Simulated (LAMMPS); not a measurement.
Melts of Si (diamond structure) cooled to 300 K at several rates.

Computed with classical MD, pair style meam/spline, file Si_1.meam.spline; code LAMMPS.

| cooling rate (K/s) | energy above the crystal | state | density | coordination number | rough cost |
|---|---|---|---|---|---|
| 3e+12 | 0.139 eV/atom | glass | 3.24 g/cm³ (one sample) | 7.66 (counted to 3.10 Å) | 70 core-minutes |
| 1e+13 | 0.141 eV/atom | glass | 3.24 g/cm³ (one sample) | 7.65 (counted to 3.10 Å) | 25 core-minutes |
| 1e+14 | 0.149 eV/atom | glass | 3.27 g/cm³ (one sample) | 7.72 (counted to 3.10 Å) | 7 core-minutes |

This potential's glass is far from real amorphous silicon, which is close to fourfold coordinated and slightly less dense than the crystal. Here the glass is much denser than the crystal at all three rates.

Costs are rough and include melting and analysis.
